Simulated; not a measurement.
Functionals compared on O on monolayer 1H MoS2, one in a 3x3 cell, started at the site 'top S', in the program (plane waves, PAW). The structure was relaxed with PBE; the other rows are single points on it, each with its references at the same level. Cutoff 420 eV (500 eV for r2SCAN). The points keep PBE's geometry, so each functional's own relaxation is left out.

Host crystal: monolayer 1H MoS2, with a band gap (PBE, scalar-relativistic without spin-orbit coupling).

Set-up: 28 atoms; mesh 2x2x1; 0.01 eV smearing; dipole correction on; 1 atoms held, the rest relaxed; held to the part of the start's symmetry that mesh and held atoms allow; spin-polarised, no spin-orbit, no U, no dispersion correction. The starting moment vanished. At the end it is bonded to S. In PBE it is, or lies within 0.03 eV of, the lowest of the starts that converged. These notes are the PBE run's. r2SCAN: The program's check for a lower electronic state was not made. Adsorption energies are against ½ O2(g). A negative adsorption energy means that the adsorbate is more stable on the surface than in its reference.

```csv
functional,adsorption energy (eV),magnetic moment of the cell (μB),rough cost of the single point
PBE,-0.48,0.00,–
RPBE,?,0.00,roughly 2.5 core-minutes
r2SCAN,-0.50,0.00,around 5 core-minutes (rough)
```

**Question.** Fill in the missing entries.

**Answer.** 
- RPBE, adsorption energy (eV): -0.30

The program is an electronic-structure code.
